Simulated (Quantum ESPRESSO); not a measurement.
A self-consistent single point of YNi2B2 (C2/c, 10 atoms in the cell) with Quantum ESPRESSO.

Method of the run: PBEsol, PSlibrary PAW (PBE) pseudopotentials (plane waves; Quantum ESPRESSO).

```xyz
10
Lattice="4.1904 -2.6372 0.0000 4.1904 2.6372 0.0000 -4.0917 0.0000 5.4398" Properties=species:S:1:pos:R:3 pbc="T T T"
Y      3.1675    -2.0111     1.3599
Y      1.1216     2.0111     4.0798
Ni     4.4181     0.4997     1.0883
Ni    -0.1289    -0.4997     4.3514
Ni     1.9169     0.4997     1.6315
Ni     2.3722    -0.4997     3.8082
B      5.5156    -0.9159     0.1429
B     -1.2264     0.9159     5.2969
B      0.8194    -0.9159     2.5770
B      3.4697     0.9159     2.8628
```

Reference input (self-consistent single point, DFT, PBEsol, plane waves, PSlibrary PAW (PBE) pseudopotentials): ecutwfc = 50 Ry; ecutrho = 350 Ry; occupations = smearing; smearing = mp; degauss = 0.0147 Ry; input_dft = pbesol; K_POINTS = automatic 4 4 4 1 1 1; conv_thr = 1e-10 Ry; mixing_beta = 0.3. This run's input differs from it in these lines:

```diff
@@ -39,3 +39,3 @@
 K_POINTS {automatic}
-4 4 4  1 1 1
+4 4 3  1 1 1
 CELL_PARAMETERS {angstrom}
```

Log, with long lists cut:

```
     Self-consistent Calculation

     iteration #  1     ecut=    50.00 Ry     beta= 0.30

     total energy              =   -1335.07368995 Ry
     estimated scf accuracy    <       0.97065543 Ry

     iteration #  2     ecut=    50.00 Ry     beta= 0.30

     total energy              =   -1335.15170058 Ry
     estimated scf accuracy    <       0.56392039 Ry

     iteration #  3     ecut=    50.00 Ry     beta= 0.30

     total energy              =   -1335.24458982 Ry
     estimated scf accuracy    <       0.12267040 Ry

   [... 11 blocks of this kind left out ...]

     iteration # 15     ecut=    50.00 Ry     beta= 0.30

     total energy              =   -1335.26642242 Ry
     estimated scf accuracy    <          7.5E-10 Ry

     iteration # 16     ecut=    50.00 Ry     beta= 0.30
     End of self-consistent calculation

     the Fermi energy is    12.5825 ev

!    total energy              =   -1335.26642242 Ry
     estimated scf accuracy    <          8.7E-12 Ry
     smearing contrib. (-TS)   =      -0.00062119 Ry
     internal energy E=F+TS    =   -1335.26580123 Ry

     convergence has been achieved in  16 iterations

     Forces acting on atoms (cartesian axes, Ry/au):

     atom    1 type  1   force =     0.00000000   -0.00211921    0.00000000
     atom    2 type  1   force =     0.00000000    0.00211921    0.00000000
     atom    3 type  2   force =     0.00197131   -0.00077644    0.00234526
     atom    4 type  2   force =    -0.00197131    0.00077644   -0.00234526
     atom    5 type  2   force =    -0.00197131   -0.00077644   -0.00234526
   [... lines left out ...]

     Total force =     0.007817     Total SCF correction =     0.000004

          total   stress  (Ry/bohr**3)                   (kbar)     P=      -30.14
  -0.00021170   0.00000000  -0.00001463          -31.14        0.00       -2.15
   0.00000000  -0.00021023   0.00000000            0.00      -30.93        0.00
  -0.00001463   0.00000000  -0.00019281           -2.15        0.00      -28.36

   JOB DONE.
```

The run converged in 16 iterations. Against the reference run the free energy hardly moves (within 1 meV/atom), the pressure moves little (-3.04 to -3.01 GPa) and the largest force goes from 0.043 to 0.081 eV/Å.

The starting cell comes from a database of computed structures (which also holds hypothetical and non-ambient phases and stackings), without a prior relaxation at this level. Spin polarisation is off. With a pressure of about -3 GPa the cell is away from its equilibrium volume at this level.

Cost on one core of a shared machine: roughly 5 min.
